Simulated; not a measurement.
A set of related cells and their Bader charge of metal.

Cell A: AlP (zinc blende, F-43m), 2 atoms in the cell, k-point mesh 10×10×10 on the run's own vectors.
```
AlP
1.0
    0.00000     2.75364     2.75364
    2.75364     0.00000     2.75364
    2.75364     2.75364     0.00000
Al P
1 1
Direct
  0.00000   0.00000   0.00000
  0.75000   0.75000   0.75000
```

Cell B: MgS (zinc blende, F-43m), 2 atoms in the cell, k-point mesh 10×10×10 on the run's own vectors.
```xyz
2
Lattice="0.0000 2.8486 2.8486 2.8486 0.0000 2.8486 2.8486 2.8486 0.0000" Properties=species:S:1:pos:R:3 pbc="T T T"
Mg     0.0000     0.0000     0.0000
S      4.2729     4.2729     4.2729
```

Cell C: NaCl (zinc blende, F-43m), 2 atoms in the cell; this is a structure built by hand that this text hasn't matched to a measured one, k-point mesh 10×10×10 on the run's own vectors.
```yaml
crystal:
  lattice:
    - [0.00000, 3.12695, 3.12695]
    - [3.12695, 0.00000, 3.12695]
    - [3.12695, 3.12695, 0.00000]
  atoms:
    - { symbol: Cl, position: [0.25000, 0.25000, 0.25000] }
    - { symbol: Na, position: [0.00000, 0.00000, 0.00000] }
```

Computed with an electronic-structure code (plane waves, PAW), the program's default PAW set, cutoff 420 eV, 500 eV for r2SCAN. The structures are at rest with PBE; other levels are single points on them. HSE06 runs on coarser k-point meshes. Neutral cells; Fermi-Dirac smearing of at most 0.05 eV in the solids, energies taken to zero width. The lattices are those relaxed with PBE, so at other levels the solids can be strained, which adds to the spread. A dispersion term ran beside these levels; it doesn't touch the electrons. Electrons of density maxima off the nuclei are shared among the atoms. Mean over the atoms, with the range where they differ; positive means electrons lost.

### Question
What does HSE06 give for the Bader charge of metal of each cell (e)?

### Answer
```tsv
system	HSE06
A	2.15
B	1.66
C	0.88
```

With HSE06 the value is lowest for C and highest for A.

### Question
Does the picture change with the functional?

### Answer
| cell | PBE | r2SCAN |
|---|---|---|
| A | 2.09 | 2.18 |
| B | 1.63 | 1.68 |
| C | 0.87 | 0.88 |

With PBE the value is lowest for C and highest for A. With r2SCAN the value is lowest for C and highest for A.

The program is a first-principles code.
